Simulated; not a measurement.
**By hand: formation energy of the neutral V_Ni in NiO (distorted rock salt, R-3m)**

This concerns the formation energy of the neutral V_Ni in NiO (distorted rock salt, R-3m). Reaction: 7 NiO (distorted rock salt) + 1/2 O2 (gas) → cell A.

A: a supercell of 16 sites of NiO (distorted rock salt, R-3m) with one empty Ni site amid 6 O; spin state with PBE: moments up on 3 and down on 3 atoms, net moment 0.0 μB a cell.

The program with PAW potentials; structures come from PBE relaxations, nuclei static, no net charge. The program runs with its PAW set soft_1. Other levels take these structures. The lattices are those relaxed with PBE, so at other levels the solids can be strained. A dispersion term (D3(BJ), or D4 for r2SCAN) was computed beside these levels and is taken off wherever the name lacks it. Space groups of crystals are read within 0.01 Å. The d electrons get no Hubbard U. Spin states are those reached from the starting moments, not proven ground states. The cell is small for its defects, so this is an ordered compound on the host's lattice rather than an isolated defect. The value holds for the reservoirs listed; other chemical potentials shift it. Cell A has symmetry R-3m within 0.02 Å and got no random move, so less symmetric positions, which may lie lower, weren't tried.

Total energies of the cells in eV, at zero smearing width. They compare only within one column; the weights balance every element.

```
cell                       atoms  weight        r2SCAN
-------------------------  -----  ------  ------------
A: NiO:V_Ni                   15      +1  -45462.11687
NiO (distorted rock salt)     16    −7/8  -51308.89272
O2 (gas)                       2    −1/2   -1131.97288
```

r2SCAN: (-45462.11687) − 7/8 × (-51308.89272) − 1/2 × (-1131.97288) = -0.849 eV.

What follows from the r2SCAN value: The value above is the O-rich limit, with O2 (gas) as reservoir. The host forms with -1.17 eV/atom at this level, so before it gives way to its other element Δμ(O) can go down to -1.17 × 2 = -2.34 eV (other compounds may narrow the range). The defect takes up 1 O, so the O-poor limit is -0.85 − 1 × (-2.34) = 1.49 eV.
